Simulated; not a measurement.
## Mg3Sb2, response to strain

Consider Mg$_{3}$Sb$_{2}$ (space group P-3m1, No. 164; a = 4.596 Å, c = 7.272 Å). Axes: x lies along a and z along c of the hexagonal cell.

Strains are applied to the cell and any free atomic positions relax; under stress the whole cell relaxes.

Levels (PAW): PBE (420 eV, scalar-relativistic without spin-orbit coupling); r2SCAN (500 eV, scalar-relativistic without spin-orbit coupling); HSE06 (420 eV, spin-orbit coupling left out); PBE+SOC (420 eV, with spin-orbit coupling).

Band gaps by level, all at the geometries relaxed with PBE:

```csv
case,PBE,r2SCAN,HSE06,PBE+SOC
base,0.15 eV,0.59 eV,0.60 eV,zero
isotropic strain −4.83 %,zero,0.35 eV,0.43 eV,zero
isotropic strain −2.23 %,0.19 eV,0.51 eV,0.58 eV,0.07 eV
"uniaxial stress, 0.5 GPa tension along z",0.19 eV,0.63 eV,0.64 eV,0.07 eV
```

Single points use the geometry relaxed with PBE. HSE06 was sampled on its mesh, a few special points and the semilocal edge points, so its gap is an upper bound. The spin-orbit shifts are approximate. Spin-orbit coupling, missing from the scalar runs, can matter with Sb. Beyond what the load breaks, stability against distortions was not tested. The runs without spin-orbit coupling are not spin-polarised. Gaps under 0.05 eV, about the width of the smearing, are given as zero. The zero or small gap of Mg3Sb2 can change with the level of theory.
